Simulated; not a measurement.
Consider a (110) superlattice of 7 layers of CdS and 7 of LiBr (both in the rock salt type), in-plane lattice that of BaO; the cell holds Cd7S7Li7Br7 (CdS held in this type, which need not be the stable form). Offsets are the edge of LiBr less that of CdS.

Values marked by level come from PBE (plane waves to 420 eV, PAW); HSE06 (plane waves to 420 eV, PAW). Geometries and values that name no level are of the first. No spin–orbit coupling; PBE gaps are too small against experiment. Its k-point mesh 8×6×1, Fermi–Dirac width 0.01 eV. HSE06 ran on meshes of its own (5×4×5); its edges and gaps are taken over the mesh and over extra points off it, mostly where PBE has its edges.

Predict its period, gap and band alignment.


| Item | Value |
|---|---|
| period | 27.18 Å |
| in-plane lattice vector | 3.941 Å |
| strain of bulk CdS held on this lattice, in plane and along the normal | +1.43 %, then -1.16 % |
| strain of bulk LiBr held on this lattice, in plane and along the normal | +1.16 %, then -0.61 % |
| PBE gap of the superlattice over the mesh and listed points off it | 0.46 eV |
| valence offset, LiBr less CdS (PBE) | -1.20 eV |
| valence offset, LiBr less CdS (HSE06 edges on the PBE line-up) | -1.43 eV |
